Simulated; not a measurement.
**Pt: pressure series**

Start from Pt in the fcc (Cu type) structure (space group Fm-3m, No. 225; a = 3.9403 Å).

Cell and atoms are relaxed at each pressure.

Level of theory: r2SCAN/PAW, no spin-orbit coupling.

Notes on the quantities. enthalpy: H = E + PV relative to the base's energy.

```tsv
variant	lattice parameter a	enthalpy
base	3.940 Å	–
pressure −2 GPa	3.950 Å	-0.19 eV/atom
pressure −1 GPa	3.945 Å	-0.10 eV/atom
pressure 0.9 GPa	___	+0.09 eV/atom
pressure 2.1 GPa	3.930 Å	+0.20 eV/atom
pressure 4.5 GPa	3.919 Å	+0.43 eV/atom
pressure 9 GPa	3.900 Å	+0.85 eV/atom
pressure 15 GPa	3.877 Å	+1.40 eV/atom
pressure 22.5 GPa	3.851 Å	+2.07 eV/atom
pressure 30 GPa	3.827 Å	+2.73 eV/atom
```

**Question.** Some entries are withheld; estimate them.

**Answer.** 
- pressure 0.9 GPa, lattice parameter a: 3.936 Å

Load acts through the strain it causes; cell and atoms are relaxed under it. No phonon test of stability was made. No other phases were tried under pressure. The final runs are not spin-polarised.
